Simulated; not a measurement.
Starting geometry of a relaxation of a model of amorphous In24O37Na2, as a machine-learned potential (CHGNet) left it. It is a model cell: composition and starting density were chosen by hand, and all elements were melted together.

```
CELL_PARAMETERS angstrom
      9.62744     0.00000     0.00000
      0.00000     9.62744     0.00000
      0.00000     0.00000     9.62744
ATOMIC_POSITIONS crystal
  In 0.84938 0.30687 0.86059
  In 0.22030 0.88538 0.17732
  In 0.24133 0.57818 0.88509
  In 0.70218 0.20181 0.44935
  In 0.48258 0.73008 0.68955
  In 0.50448 0.06566 0.73725
  In 0.35289 0.19125 0.40604
  In 0.92915 0.63859 0.32919
  In 0.50843 0.12793 0.07222
  In 0.04008 0.27755 0.18310
  In 0.59491 0.89387 0.33010
  In 0.00726 0.16141 0.58722
  In 0.87021 0.00694 0.99466
  In 0.84126 0.49733 0.60287
  In 0.93957 0.62515 0.96233
  In 0.58315 0.75705 0.04333
  In 0.20873 0.24705 0.85420
  In 0.22904 0.84094 0.52107
  In 0.82507 0.85868 0.65545
  In 0.54910 0.54938 0.42436
  In 0.70851 0.42443 0.14961
  In 0.21464 0.46208 0.56593
  In 0.94018 0.95772 0.33991
  In 0.54562 0.42323 0.84694
  O  0.73973 0.50771 0.93956
  O  0.02111 0.48399 0.46626
  O  0.66189 0.96596 0.02832
  O  0.51694 0.34931 0.06707
  O  0.81373 0.69181 0.51477
  O  0.10113 0.77634 0.33656
  O  0.02122 0.94023 0.57452
  O  0.47608 0.75688 0.46056
  O  0.92858 0.50540 0.15774
  O  0.85006 0.23572 0.07255
  O  0.15425 0.40006 0.00127
  O  0.63020 0.88189 0.74442
  O  0.36853 0.42844 0.41546
  O  0.00670 0.13993 0.82998
  O  0.24604 0.23247 0.21843
  O  0.63689 0.21734 0.84430
  O  0.82645 0.27844 0.63115
  O  0.24297 0.65951 0.66036
  O  0.55917 0.11665 0.28788
  O  0.71590 0.41059 0.37717
  O  0.90691 0.82627 0.86411
  O  0.97832 0.48967 0.78543
  O  0.20408 0.23878 0.60810
  O  0.59000 0.61117 0.20784
  O  0.43558 0.88271 0.15055
  O  0.93668 0.17834 0.37137
  O  0.60406 0.53545 0.65023
  O  0.51060 0.18763 0.56010
  O  0.03756 0.00748 0.13565
  O  0.35704 0.09932 0.91178
  O  0.74831 0.98289 0.47463
  O  0.26825 0.99049 0.37443
  O  0.80440 0.81581 0.23756
  O  0.33558 0.41314 0.77275
  O  0.45915 0.64552 0.89947
  O  0.14519 0.72636 0.01035
  O  0.34697 0.91086 0.69246
  Na 0.33449 0.45180 0.17725
  Na 0.15455 0.91205 0.83949
```

All values below come from PBE, scalar-relativistic without spin-orbit coupling (plane waves to 420 eV, PAW). Sampling: the zone centre alone; Fermi-Dirac width 0.02 eV; no spin polarisation. The cell may change its volume and shape.

Neighbours within In-In 3.12 Å, In-O 2.74 Å, In-Na 3.39 Å, O-O 1.58 Å, O-Na 2.78 Å, Na-Na 3.65 Å count as bonded. Two cations that share two anions don't count as bonded, nor two that share one unless they lie closer than In-In 3.04 Å, In-Na 3.30 Å, Na-Na 3.55 Å.

**Question.** What does the relaxation do?

**Answer.** The energy falls by 32 meV/atom in 32 steps, and the largest force component goes from 0.28 to 0.014 eV/Å. Self-consistency was reached. The volume changes by -0.2 %, to 890.7 Å³ (the energy change holds a step of up to some meV/atom where a fresh plane-wave basis is taken at the new cell). Stress components of up to 0.1 GPa stay. Mean coordination at one set of cut-offs (metal atoms count anions alone where O, N, F or Cl are present): In 5.42 to 5.54, O 3.76 to 3.89, Na 4.50 to 5.50.

**Question.** Which 6 atoms move most, and how (Å, apart from the cell's own change and a common shift)?

**Answer.** 
```tsv
atom	dx	dy	dz
O57	0.28	-0.84	-0.77
In11	-0.85	0.43	0.46
In17	0.32	0.09	0.95
In23	-0.55	-0.24	-0.64
O33	-0.04	-0.55	0.39
In9	0.61	0.14	-0.21
```
